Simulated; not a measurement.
Starting structure for the (115) surface of silicon, 2 pairs of surface atoms bonded, one Cl, on a paired Si at depth 1.1 Å (bottom of the slab: built like the top, H on every dangling bond, free).

```xyz
55
Lattice="7.7357 0.0000 0.0000 1.9339 10.0490 0.0000 0.0000 0.0000 31.0000" Properties=species:S:1:pos:R:3 pbc="T T T"
Si     0.7795     0.0000     9.5342
Si     3.0883     0.0000     9.5342
Si     3.8679     2.2331    10.3237
Si     7.7357     2.2331    10.3237
Si     2.7135     6.3272    10.5869
Si     5.0223     6.3272    10.5869
Si     5.8018     8.5603    11.3764
Si     1.9339     8.5603    11.3764
Si     1.9339     2.6053    11.6396
Si     5.8018     2.6053    11.6396
Si     5.8018     4.8384    12.4291
Si     1.9339     4.8384    12.4291
Si     3.8679     8.9325    12.6923
Si     7.7357     8.9325    12.6923
Si     5.8018     1.1166    13.4818
Si     1.9339     1.1166    13.4818
Si     3.8679     5.2106    13.7450
Si     7.7357     5.2106    13.7450
Si     7.7357     7.4437    14.5345
Si     3.8679     7.4437    14.5345
Si     3.8679     1.4887    14.7977
Si     7.7357     1.4887    14.7977
Si     7.7357     3.7219    15.5872
Si     3.8679     3.7219    15.5872
Si     5.8018     7.8159    15.8504
Si     1.9339     7.8159    15.8504
Si     0.0000     0.0000    16.6399
Si     3.8679     0.0000    16.6399
Si     5.8018     4.0940    16.9031
Si     1.9339     4.0940    16.9031
Si     1.9339     6.3272    17.6926
Si     5.8018     6.3272    17.6926
Si     5.8018     0.3722    17.9558
Si     1.9339     0.3722    17.9558
Si     1.9339     2.6053    18.7453
Si     5.8018     2.6053    18.7453
Si     7.7357     6.6994    19.0085
Si     3.8679     6.6994    19.0085
Si     3.8679     8.9325    19.7980
Si     7.7357     8.9325    19.7980
Si     7.7357     2.9775    20.0612
Si     3.8679     2.9775    20.0612
Si     3.0883     5.2106    20.8507
Si     8.5153     5.2106    20.8507
Si     1.9339     9.3047    21.1139
Si     5.8018     9.3047    21.1139
Si     3.0883     1.4887    22.2034
Si     0.7795     1.4887    21.6034
H      2.3013     9.8060     8.1337
H      5.4344     9.8060     8.1337
H      3.8679     3.1634     9.1726
H      7.7357     3.1634     9.1726
H      2.3013     6.0841     9.1864
H      5.4344     6.0841     9.1864
Cl     3.6815     5.5604    22.8663
```

Level of theory: PBE (plane waves to 420 eV, PAW).

Model: 55-atom slab, 14.7 Å thick at the start with caps and adatoms, 4x3x1 mesh, Fermi-Dirac 0.025 eV, dipole correction, 8 atoms held, the rest relaxed; no symmetry held; spin-polarised, no spin-orbit, no U. Held atoms (counted from 1): 21, 22, 23, 24, 25, 26, 27, 28.

**Question.** Which atoms move most when this structure relaxes, how far, and what energy is gained?

**Answer.** the energy falls by 2.76 eV. In PBE it is, or lies within 0.01 eV a 1x1 cell of, the lowest of the 3 structures of its composition computed so far; subsurface sites and larger cells were not tried. Moves over a fifth of the largest (Å, atoms counted from 1):

| atom | Δx | Δy | Δz |
|---|---|---|---|
| Si46 | -0.10 | 0.40 | -0.45 |
| Si48 | 0.16 | -0.30 | -0.39 |
| Cl55 | 0.31 | 0.13 | -0.33 |
| Si45 | 0.01 | -0.17 | 0.26 |
| Si47 | 0.11 | 0.00 | -0.30 |
| H49 | -0.19 | -0.10 | 0.20 |
| H53 | -0.20 | -0.10 | 0.20 |
| H50 | 0.16 | -0.13 | 0.18 |
| Si43 | 0.11 | -0.06 | -0.18 |
| H54 | 0.13 | -0.08 | 0.15 |
| Si39 | -0.13 | -0.11 | 0.02 |
| Si5 | -0.07 | 0.04 | 0.15 |
| Si44 | 0.00 | -0.01 | -0.17 |
| Si1 | -0.06 | 0.04 | 0.15 |
| Si2 | 0.05 | 0.01 | 0.14 |
| Si6 | 0.05 | 0.02 | 0.13 |
| Si40 | 0.08 | 0.09 | 0.07 |
| Si13 | 0.00 | 0.04 | 0.12 |

Path of the relaxation:

```tsv
step	E − E_final (eV)	largest force component (eV/Å)
1	2.760	1.734
2	0.901	1.093
3	0.372	0.613
4	0.110	0.379
5	0.017	0.155
6	0.004	0.057
7	0.001	0.026
8	0.000	0.011
```
